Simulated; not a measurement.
Consider InAs in the zinc blende structure (space group F-43m, No. 216; a = 6.087 Å). Axes: x, y, z lie along the cube axes.

Method: plane-wave PAW DFT at the PBEsol level (unnamed code 420 eV), no spin-orbit coupling.

Before the change:

```
Item                             Value
-----------------------------  -------
Pressure                       0.0 GPa
Shortest interatomic distance  2.636 Å
```

The change: the cell is compressed by 0.62 % along x with no lateral relaxation, atoms relaxed at fixed cell.

### Question
Predict the new pressure.

### Answer
The pressure (mean of the normal stresses, compression positive) goes from zero to 0.4 GPa.

### Question
What happens to the valley order?

### Answer
The valley order (the lowest conduction-band minima on the path, energy above the VBM, named in the base's zone) comes out as Γ 0.03 eV; L along [1-1-1] 0.86 eV; X along [100] 1.46 eV; X along [001] 1.49 eV. The Γ value is not the usual s-like valley: PBEsol wrongly closes the gap of InAs and inverts its bands, so that the s-like state lies 0.35 eV below the VBM. The 0.03 eV is the splitting of the p-like valence-band triplet by the strain.

### Question
Predict the new shortest interatomic distance.

### Answer
The shortest interatomic distance shrinks by 0.0054 Å (2.636 Å → 2.630 Å).

### Question
How does this affect the energy relative to the base?

### Answer
The energy stays essentially unchanged.

The cells carry an imposed strain or load. Stability against distortions was not tested. All final runs are without spin polarisation. Gaps under 0.05 eV, about the width of the smearing, are given as zero.
